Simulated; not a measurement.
**A computed series for hypothetical P4_2/mnm WTe2: element substitutions**

The reference is WTe2 (space group P4_2/mnm, No. 136; a = 6.651 Å, c = 3.676 Å; a hypothetical phase, not in the database extracts checked).

Each row replaces one element on all its sites; cell and atoms are relaxed.

Level of theory: PBE/PAW, no SOC.

```
case     c/a ratio  lattice parameter a
-------  ---------  -------------------
base         0.553              6.651 Å
W → Os       0.685              6.091 Å
Te → Sb      0.515              6.743 Å
Te → S       0.550              5.878 Å
```

Whether these cells are dynamically stable was not tested. As relaxed here, OsTe2, WSb2 and WS2 are hypothetical phases, not in the database extracts checked. All final runs are without spin polarisation. OsTe2 changed shape or symmetry markedly on relaxing and may have left the parent's structure type. WTe2 and WS2 have a high density of states at the Fermi level and may be magnetic at this level.
